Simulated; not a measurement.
A (111) superlattice of 4 double layers of MgS and 5 of CdS (both in the zinc blende type), in-plane lattice that of Ge; the cell holds Mg4S9Cd5 (MgS and CdS held in this type, which need not be the stable form). The layers are 13.0 Å (MgS) and 17.5 Å (CdS) thick, and the averaged potential energy of an electron has a slope of +1.5 MV/cm × e in MgS.

Level of theory: PBE (plane waves to 420 eV, PAW). Spin–orbit coupling is left out. Its k-point mesh 9×9×1, Fermi–Dirac width 0.01 eV.

Q: What slope does periodicity ask of CdS, and what drop builds up across MgS?

A: The potential must return over a period, so the slope in CdS is −(+1.5) × 13.0 / 17.5 = -1.1 MV/cm × e if the steps at the two interfaces cancel; the supercell shows -1.3. The drop across MgS is 0.20 eV.
